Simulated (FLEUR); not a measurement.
Input and output of a self-consistent single point for Os (P6_3/mmc, 2 atoms in the cell) (FLEUR).

Method of the run: FLEUR with PBE, all-electron FLAPW (FLEUR), scalar-relativistic valence with spin-orbit coupling in second variation.

```
Os
1.0
    1.36500    -2.36425     0.00000
    1.36500     2.36425     0.00000
    0.00000     0.00000     4.32000
Os
2
Direct
  0.33333   0.66667   0.25000
  0.66667   0.33333   0.75000
```

Reference input (self-consistent single point, DFT, PBE, all-electron FLAPW (FLEUR), scalar-relativistic valence): Kmax = 4.3 1/bohr; GmaxXC = 15 1/bohr; xcFunctional = pbe; jspins = 1; l_soc = F; mode = gauss; fermiSmearingEnergy = 0.00499791 Htr; mesh (inpgen div1-3) = 11 11 6; inpgen gamma flag = true; Gmax = 15 1/bohr; numbands = 0; maxIterBroyd = 25. This run's input differs from it in these lines:

```diff
@@ -15,2 +15,3 @@
 &kpt div1=11 div2=11 div3=6 gamma=t /
+&soc 0.0 0.0 /
 &end /
@@ -28,5 +29,5 @@
       <magnetism jspins="1"/>
-      <soc l_soc="F" theta="0.0" phi="0.0" spav="F"/>
+      <soc l_soc="T" theta="0.0" phi="0.0" spav="F"/>
       <expertModes spex="0" secvar="F"/>
-      <geometryOptimization l_f="T" forcealpha="1.0" forcemix="BFGS" epsdisp="0.00001" epsforce="0.00001"/>
+      <geometryOptimization l_f="F" forcealpha="1.0" forcemix="BFGS" epsdisp="0.00001" epsforce="0.00001"/>
       <ldaU l_linMix="F" mixParam="0.05" spinf="1.0"/>
```

Log, with long lists cut:

```
 Iteration:     1   Distance:      11.22993251 me/bohr^3
 Iteration:     2   Distance:      10.11822171 me/bohr^3
 Iteration:     3   Distance:       4.57443447 me/bohr^3
 Iteration:     4   Distance:       1.45093701 me/bohr^3
 Iteration:     5   Distance:       1.26503279 me/bohr^3
   [... 5 lines left out ...]
 Iteration:    11   Distance:       0.00032408 me/bohr^3
 Iteration:    12   Distance:       0.00027460 me/bohr^3
 Iteration:    13   Distance:       0.00002578 me/bohr^3
 Iteration:    14   Distance:       0.00000227 me/bohr^3
 Run finished successfully
 Stop message:
   all done

[file out, last iteration]
             iter=     14
[...]
          total density-effective poten   -6.0399660509E+04
          total charge density-energy d   -6.8249822392E+02
 Updated energy parameters for spin:           1
[...]
 fermi energy and band-weighting factors:
   [... 8 lines left out ...]

[...]
FERMIE:
          first approx. to ef    (T=0)  :   0.723847 htr   (energy of the highest occ. eigenvalue)
          number of occ. states  (T=0)  :       2359
          first approx. to seigv (T=0)  :  -4.953434 htr
          sum of weights of occ. states :  28.002755
          sum of semicore charge        :   0.000000 e
          fermi energy=   0.72345 har   work function= -19.68612 ev
          number of valence electrons=  56.00000
   [... lines left out ...]
     k-point=   21
     k-point=   22
     k-point=   23
     k-point=   24
     k-point=   25
     k-point=   26
     k-point=   27
     k-point=   28
     k-point=   29
     k-point=   30
     k-point=   31
     k-point=   32
     k-point=   33
     k-point=   34
     k-point=   35
     k-point=   36
     k-point=   37
     k-point=   38
     k-point=   39
     k-point=   40
     k-point=   41
     k-point=   42
     k-point=   43
```

The run converged in 14 iterations. The cell has 28 valence electrons; the 56 in the log is twice that number. The printed work function is only minus the Fermi energy of the bulk crystal, which has no vacuum level, and says nothing about a surface. 

The starting cell has typed, rounded lattice constants, without a prior relaxation at this level. Values depend on the basis (sphere radii, cutoffs, local orbitals), which need not be converged.

Cost on one core of a shared machine: roughly 90 s.
